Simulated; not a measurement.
Lattice thermal conductivity of CuI in the zinc blende structure

Method: a three-phonon Boltzmann calculation with natural isotopes; PBEsol density-functional theory (plane waves, PAW); third-order constants from a 54-atom supercell out to 5.4 Å, harmonic mesh 6×6×6, k mesh 6×6×6, scattering mesh 15×15×15. Dynamical quadrupoles are not included in the interpolation of the phonons between the solved wave vectors. Spin-orbit coupling is not included. Unless called populations, κ holds the coherence term between modes besides the Boltzmann populations.

| T (K) | κ (W/m/K) | κ, relaxation time | coherences (mean) |
|---|---|---|---|
| 100 | 41 | 39 | 0.016 |
| 150 | 25 | 24 | 0.025 |
| 200 | 18 | 17 | 0.033 |
| 250 | 15 | 14 | 0.038 |
| 300 | 12 | 11 | 0.043 |
| 400 | 9.0 | 8.5 | 0.050 |
| 500 | 7.2 | 6.8 | 0.055 |
| 600 | 6.0 | 5.7 | 0.059 |

```json
{
 "highest_phonon_frequency": "4.8 THz",
 "exponent n of κ ∝ T⁻ⁿ above 300 K": "1.01"
}
```

Supercell, cutoff and meshes were set by a common rule and not converged for this crystal in particular.

The crystal is held in this phase throughout; melting and phase transitions are not modelled.

The PAW data sets were generated under PBE and serve the other functionals too.

The program is a quantum-chemistry and plane-wave code.
